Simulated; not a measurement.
The reference is BeSe in the zinc blende structure (space group F-43m, No. 216; a = 5.1289 Å).

The change: S takes the place of Se on all its sites; the structure is relaxed again.

Levels (PAW): PBEsol (420 eV, spin-orbit coupling left out); HSE06 (420 eV, spin-orbit coupling left out).

The geometry is relaxed with PBEsol.

| Item | Value |
|---|---|
| PBEsol lowest conduction level above the VBM at special points | X 2.91 eV; K 4.19 eV; U 4.19 eV; Γ 5.58 eV |

**Question.** Predict the lowest conduction level above the VBM at special points from HSE06.

**Answer.** The lowest conduction level above the VBM at special points goes from X 2.91 eV; K 4.19 eV; U 4.19 eV; Γ 5.58 eV to X 4.04 eV; K 5.37 eV; U 5.37 eV; Γ 6.87 eV.

Single points use the geometry relaxed with PBEsol. The hybrid gap comes from the SCF mesh plus the semilocal run's edge points and a few special points and is an upper bound. The levels and masses belong to the bands next to the band gap. No phonon test of stability was made.
